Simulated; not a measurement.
# Li interstitial in zinc-blende ZnS

These are PBE, PAW (plane waves to 420 eV) values and carry that method's errors. Cell: 64 sites, 2×2×2 repeats of a cell of 8 atoms; final energies on a 2×2×2 shifted mesh. Site at the start: void with 4S nearest. Energies of charged states are corrected for periodic images (point charge plus alignment at distant sites). Dielectric constants: PBE linear response of the host. Host gap at this level: 2.01 eV. A cell of this size leaves errors of a few tenths of an eV. The semilocal functional narrows the gap, so deep levels can fall outside it. Spin–orbit coupling is left out. Each state is the lowest found from its start.

Formation energies E_f are given with the Fermi level at the valence-band maximum. Chemical conditions: S-rich (Δμ(Li) = -2.04 eV, bounded by Li2S (Fm-3m); only phases computed here count, gases as isolated molecules at 0 K); Zn-rich (Δμ(Li) = -1.22 eV, bounded by Li2S (Fm-3m); only phases computed here count, gases as isolated molecules at 0 K). Reference phases: Li: bcc Li.

The name describes the start; the neighbours show where the atoms ended.

Charges with a result: +1, 0. Others weren't obtained, and one of them could lie lower, also by skipping a charge.

| charge | moment (μB) | largest move off a lattice site (Å) | neighbours of the last Li atom of the defect at the end (Å) | image correction with alignment (eV) | E_f, S-rich (eV) | E_f, Zn-rich (eV) |
|---|---|---|---|---|---|---|
| +1 | not spin-polarised | 0.10 | S 2.35, S 2.35, S 2.35, S 2.35 | 0.23 | 0.19 | -0.63 |
| 0* | quenched | 0.10 | S 2.35, S 2.36, S 2.36, S 2.36 | – | – | – |

* At this level the carrier isn't localised at the defect: at charge 0 electrons occupy the conduction band. Such a state is shallow or no state of the defect, and this cell gives it no level.

Starting moments that weren't kept: charge 0 began with 1 μB and ended with 0.0.

No other site or start that was run ended lower by more than 0.1 eV.
